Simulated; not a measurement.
CdSe in the zinc blende type, held in plane at the (111) lattices named and relaxed along the normal at PBE; compressive side. Left out are strains over 5 %, unequal in-plane strains and gaps under 0.1 eV.

Computed with PBE (plane waves to 420 eV, PAW). Scalar-relativistic, without spin–orbit coupling; with elements this heavy it can move edges by tenths of an eV.

| in-plane lattice of | in-plane strain (%) | PBE gap (eV) |
|---|---|---|
| CdS | -4.350 | 0.39 |
| InP | -3.810 | withheld |
| HgS | -3.300 | 0.44 |
| MgSe | -3.2 | 0.44 |
| ZnTe | -0.2600 | 0.49 |

Fit y = a + b x to the rows shown by least squares, with x the second column and y the third, and predict the withheld row.

The fit gives a = 0.501 and b = 0.022, with a root-mean-square miss of 0.011 on the rows shown. At x = -3.810 it predicts 0.42; the run gives 0.42, a miss of 0.00.
